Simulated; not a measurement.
The reference is PbTiO$_{3}$ (space group P4mm, No. 99; a = 3.839 Å, c = 4.781 Å). Axes: x, y, z lie along a, b, c of the conventional cell.

Level of theory: plane-wave PAW DFT at the PBE level (unnamed code 420 eV), no SOC.

Strains are applied to the cell and any free atomic positions relax; under biaxial strain the out-of-plane vector relaxes too.

One change was made to it. Results:

```tsv
quantity	base	after
gap character	indirect, X → Z	indirect, X → Z
band gap	1.97 eV	1.69 eV
pressure (mean of the normal stresses, compression positive)	0.00 GPa	15.21 GPa
smallest direct gap	2.89 eV	2.61 eV
```

Task: What was done to the base?
(A) biaxial strain +0.36 %, plane normal [001], relaxed out of plane
(B) isotropic strain −0.83 %
(C) isotropic strain −4.18 %

Result: C, isotropic strain −4.18 %. For comparison, the band gap in the other runs: biaxial strain +0.36 %, plane normal [001], relaxed out of plane gives 1.96 eV; isotropic strain −0.83 % gives 1.92 eV.

Spin-orbit coupling, missing from the scalar runs, can matter with Pb. Whether these cells are dynamically stable was not tested. The final runs are not spin-polarised.
